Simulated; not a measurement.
## CdS: energy against volume

CdS (zinc blende, F-43m, 26.022 Å³/atom at rest, cube axes along x, y and z) under an equal strain ε along all three axes. PBE in a plane-wave DFT program (PAW, default set), 420 eV, 10×10×10 Γ-centred mesh, Fermi-Dirac smearing 0.05 eV; ions are relaxed within the symmetry of each cell.

Here V stands for volume and E for E less E0.

| volume (Å³/atom) | E less E0 (meV/atom) | pressure (GPa) |
|---|---|---|
| 24.492 | 16.79 | 3.72 |
| 24.868 | 9.27 | 2.69 |
| 25.249 | 4.05 | 1.73 |
| 25.634 | 0.99 | 0.83 |
| 26.022 | 0.00 | 0.00 |
| 26.414 | 0.96 | -0.77 |
| 26.810 | 3.76 | -1.49 |
| 27.211 | 8.32 | -2.15 |
| 27.615 | 14.54 | -2.77 |
| 28.435 | ? | ? |

**Question.** Fit E against V with the third-order Birch-Murnaghan form, a cubic in V^(-2/3), and predict the withheld value at V = 28.435.

**Answer.** With u = V^(-2/3) - 0.1139, the rows have u = 0.0046725, 0.0034742, 0.0022905, 0.0011242, -0.0000221, -0.0011516, -0.0022646, -0.0033640, -0.0044447. Least squares gives E = 0.000 + 32.3·u + 752306·u² + 2067311·u³. Residuals (row less fit): 0.004, -0.009, 0.004, 0.000, 0.000, 0.003, -0.001, -0.006, 0.003; standard error 0.006 (degrees of freedom: 5). Its minimum lies at u = -0.0000215, so V0 = (0.1138785)^(-3/2) = 26.02. There d²E/du² = 1504000 and d³E/du³ = 1.240e7, so B0 = (4/9) × 26.02^(-7/3) × 1504000 × 0.160218 = 53.4 GPa (the last factor turns the table's units into GPa). At the withheld row, u = -0.0065593, so E = 0.000 + 32.3 × (-0.0065593) + 752306 × (-0.0065593)² + 2067311 × (-0.0065593)³ = 31.572 meV/atom. The calculation gives 31.60 meV/atom, 0.028 meV/atom above the prediction (0.1 % of the range of E in the table). The row lies outside the fitted rows, so this is an extrapolation. The fitted rows scatter by up to 0.009 meV/atom.

Other structures, which can take over under pressure, weren't tried. CdS is here a metastable form; wurtzite is the usual one. Rows are the converged runs of the series near zero and its far end; series whose fitted rows scatter by over a few per cent of the range, as at a crossing or softening among them, aren't shown in this form.
